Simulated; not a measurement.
Base system: AlP in the zinc blende structure (space group F-43m, No. 216; a = 5.5073 Å). Axes: x, y, z lie along the cube axes.

Computed with DFT with PBE, PAW potentials and a 420 eV plane-wave cutoff, no spin-orbit coupling, earlier PAW set.

It is then changed as follows: a pure shear with ε_yz = ε_zy = 0.0354, atoms relaxed at fixed cell.

Task: Estimate the effect on the stress.

Result: The stress (xx, yy, zz, yz, xz, xy; compression positive) comes out as (-0.11, 0.15, 0.15, -4.31, 0.00, 0.00) GPa.

Task: Predict the new largest internal atomic displacement.

Result: The largest internal atomic displacement amounts to 0.028 Å.

The cells carry an imposed strain or load. Stability against distortions was not tested.
